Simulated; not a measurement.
Input and output of a relaxation of cell and atoms for WS2 (R3m, 3 atoms in the cell).

Computed with LDA (PW92), default PAW files made with PBE (plane waves).

The change in words: atoms on their sites; basis.ecutwfc: 30.9 Ry → 18.4 Ry; relax: default → cell and atoms. Reference geometry:
```xyz
3
Lattice="1.5877 0.9166 6.4703 -1.5877 0.9166 6.4703 0.0000 -1.8333 6.4703" Properties=species:S:1:pos:R:3 pbc="T T T"
W      0.0000     0.0000     0.0630
S      0.0000     0.0000     8.0383
S      0.0000     0.0000     4.9288
```

Reference input (self-consistent single point, DFT, LDA (PW92), plane waves, default PAW files made with PBE): basis.ecutwfc = 30.9 Ry; kpoints.mp_grid.grid = 9 9 9; hamiltonian.xc = lda; hamiltonian.pseudopotentials = {kind: paw} (the program's default PAW files); scf.occupations.method = fixed. This run's input differs from it in these lines:

Input:
```diff
@@ -6,3 +6,3 @@
   atoms:
-    - { symbol: W, position_ang: [0.000000, 0.000000, 0.063008] }
+    - { symbol: W, position_ang: [-0.000000, 0.000000, 0.013005] }
     - { symbol: S, position_ang: [-0.000000, -0.000000, 8.038345] }
@@ -10,3 +10,3 @@
 basis:
-  ecutwfc: 30.9 Ry
+  ecutwfc: 18.4 Ry
 kpoints:
@@ -21,2 +21,4 @@
     method: fixed
+relax:
+  cell: {}
 output:
```

Log, with long lists cut:

```
   [... SCF lines of the steps left out ...]
relax step   1: F+E_penalty+E_count = -11870.89657466 eV  Δ(F+E_penalty+E_count) = +0.000e0 eV  max|allowed force component| = 1.023e-1 eV/Å  Δτ_max = 0.0000 Å  P = -4.038 GPa  Ω = 56.498 Å³  (8 SCF iters, dr2 threshold 1.00e-7 eV, accepted)
relax step   2: F+E_penalty+E_count = -11871.29887239 eV  Δ(F+E_penalty+E_count) = -4.023e-1 eV  max|allowed force component| = 2.859e-1 eV/Å  Δτ_max = 0.1173 Å  P = +11.328 GPa  Ω = 50.208 Å³  energy of the carried Pulay correction = +5.754e-1 eV  [...]
   [... lines left out ...]
relax step  36: F+E_penalty+E_count = -11870.94722057 eV  Δ(F+E_penalty+E_count) = -1.780e-3 eV  max|allowed force component| = 3.399e-3 eV/Å  Δτ_max = 0.0004 Å  P = +0.009 GPa  Ω = 51.420 Å³  energy of the carried Pulay correction = +1.777e-3 eV  [...]
relax step  37: F+E_penalty+E_count = -11870.94409921 eV  Δ(F+E_penalty+E_count) = +3.121e-3 eV  max|allowed force component| = 2.984e-3 eV/Å  Δτ_max = 0.0000 Å  P = -0.001 GPa  Ω = 51.420 Å³  stress off target by 1.38e-2 GPa  SCF on the basis [...]
basis re-selected at this cell: Δ(F+E_penalty+E_count) = +3.121e-3 eV, ΔP = -0.010 GPa vs the last step
the relaxation is at rest under the 6 symmetry operations that the run kept from its start: a minimum is not shown …
Free energy (F): -11870.944099 eV
Internal energy: -11870.944099 eV  (E = F + TS)
E sigma→0 (E₀):  -11870.944099 eV
Fermi energy:    12.098650 eV
--- Forces (eV/Å), atoms counted from 1 ---
  atom   1  W     -0.00000000     0.00000000    -0.00015620
  atom   2  S     -0.00000000     0.00000000     0.00298866
   [... lines left out ...]
  cell:  # Å, volume = 51.4197 Å³
   [... lines left out ...]
    - [-1.5643459405494637, 0.9031755498819309, 6.06559947286273]
    - [1.9490216932194158e-17, -1.8063510997638632, 6.06559947286273]
  atoms:
    - { symbol: W, position: [0.0006551568114648511, 0.000655156811464851, 0.0006551568114648512] }
    - { symbol: S, position: [0.41996742055423675, 0.41996742055423675, 0.4199674205542368] }
    - { symbol: S, position: [0.24808040964789418, 0.24808040964789418, 0.2480804096478942] }
```

The run converged. 

Summary of the result:
```
Property                                                                            Value
------------------------------------------------  ---------------------------------------
Free energy E − TS (on the zero of these files)                            -11870.9441 eV
Top of the valence band (on the code's own zero)                                 12.10 eV
Gap on the k-point mesh                                                           1.02 eV
Pressure                                                                         0.00 GPa
Largest force (vector length)                                                  0.003 eV/Å
Final cell                                        a = b = c = 6.329 Å, α = β = γ = 28.62°
Final volume per atom                                                            17.14 Å³
Relaxation steps                                                                       37
```

The starting cell comes from a database of computed structures (which also holds hypothetical and non-ambient phases and stackings), without a prior relaxation at this level. Its lattice was rescaled by up to half a per cent. Spin-orbit coupling is off. The relaxation keeps the symmetry of its start, so its end need not be a minimum. The program's pressure includes its estimate of the finite-basis (Pulay) stress. Without the estimate this run gives -15.11 GPa. The cutoff lies below the one recommended for these files.

Cost on one core of a shared machine: roughly 3 min.
